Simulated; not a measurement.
Start of a relaxation of zinc blende InAs, (001) cell, strained to GaAs +1.0% (held in plane at the lattice of GaAs strained by +1 %):

```
CELL_PARAMETERS angstrom
      4.10481     0.00000     0.00000
      0.00000     4.10481     0.00000
      0.00000     0.00000     6.44850
ATOMIC_POSITIONS crystal
  In 0.00000 0.00000 0.00000
  As 0.50000 0.00000 0.25000
  In 0.50000 0.50000 0.50000
  As 0.00000 0.50000 0.75000
```

Computed with PBE (plane waves to 420 eV, PAW). Scalar-relativistic, without spin–orbit coupling. Its k-point mesh 8×8×5, Fermi–Dirac width 0.01 eV.

Held fixed: cell quantities a, b, angles; free forces relaxed under 0.01 eV/Å.

Problem. What does it relax into, and how much energy is released?

Solution. The energy falls by 0.014 eV, and the end has space group I-4m2, which the start had and the run cannot lower.

```
CELL_PARAMETERS angstrom
      4.10481     0.00000     0.00000
      0.00000     4.10481     0.00000
      0.00000     0.00000     6.57713
ATOMIC_POSITIONS crystal
  In 0.00000 0.00000 0.00000
  As 0.50000 0.00000 0.25000
  In 0.50000 0.50000 0.50000
  As 0.00000 0.50000 0.75000
```
